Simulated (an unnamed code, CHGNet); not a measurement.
**GePd2 (P-62m, No. 189; cell taken from a computed entry): properties by level of theory**

```
level (code)         equilibrium lattice constant a (Å)  c axis length (Å)
-------------------  ----------------------------------  -----------------
CHGNet 0.3.0                                      6.638              3.688
LDA (unnamed code)                                      6.629              3.391
PBE-D3(BJ) (unnamed code)                               6.739              3.391
r²SCAN (unnamed code)                                   6.689              3.498
```

Caveats: the relaxation could not lower the start's symmetry, so the cell can be a saddle point above a distorted one (CHGNet 0.3.0, LDA, PBE-D3(BJ), r²SCAN). The unnamed code's density-functional and Hartree–Fock values are scalar-relativistic unless marked +SOC, with PAW data made under PBE.

The crystal itself was run without spin with LDA, PBE-D3(BJ), r²SCAN; a magnetic state was not tried in these runs.

The computed numbers hold no vibrational or temperature effects.

The unnamed code is a program for electronic structure.
